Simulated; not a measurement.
A calculation on AlB2-type AlB2 returned lattice constant a 2.974 Å, lattice parameter c 3.231 Å, cohesive energy 6.18 eV/atom.

For reference: lattice constant a 3.006 Å (measured, 300 K, no zero-point or thermal correction, Al-deficient sample, Al0.89B2; as tabulated in Loa et al. (2002), arXiv:cond-mat/0206051); lattice parameter c 3.255 Å (measured, 300 K, not corrected to a static lattice, Al-deficient sample, Al0.89B2; as tabulated in Loa et al. (2002), arXiv:cond-mat/0206051).

Question: Which level of theory produced these numbers?
A. LDA
B. PBE-D3(BJ)
C. HSE06-D3(BJ)
D. r²SCANh

Answer: A, LDA

The others give: r²SCANh 2.989 Å, 3.269 Å, 5.34 eV/atom; HSE06-D3(BJ) 2.963 Å, 3.226 Å, 5.69 eV/atom; PBE-D3(BJ) 2.982 Å, 3.242 Å, 5.66 eV/atom.

Unless a cell is named, each level is at its own relaxed cell (HSE06-D3(BJ) 8.18, LDA 8.25, PBE-D3(BJ) 8.32, r²SCANh 8.43 Å³/atom).

The program's density-functional and Hartree–Fock values are scalar-relativistic unless marked +SOC, with PAW data made under PBE.
